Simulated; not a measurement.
AlN (wurtzite), prismatic {10-10} plane, cut in the gap of 0.90 Å between AlN and AlN layers, slip along 1/3<11-20>. One fault in a tilted periodic cell of 12 layers (16.265 Å high, held); atoms relax along the normal alone, which with the held height raises the peaks somewhat. Slip vector 3.130 Å long. k-points: Γ-centred 8×5×2 mesh; occupations: Fermi-Dirac, 0.050 eV; spin polarisation not allowed. No spin-orbit coupling.

Problem. Give the shape of the fault-energy line (peak, inner minima, steepest slope) at the level the program with PBE.

Solution. 
* **highest fault energy on the line**: 4420 mJ/m² at 0.50 of the slip
* **inner minima (faults that can rest on this line)**: none on the points computed
* **steepest rise (ideal shear stress of rigid slip, from neighbouring points)**: 53 GPa
* **pressure of the held cell at the peak**: 9.68 GPa
(fraction of slip, γ (mJ/m²)): (0.000, 0); (0.083, 784); (0.167, 2158); (0.250, 3235); (0.333, 3924); (0.417, 4301); (0.500, 4420); (0.583, 4301); (0.667, 3924); (0.750, 3235); (0.833, 2158); (0.917, 783)
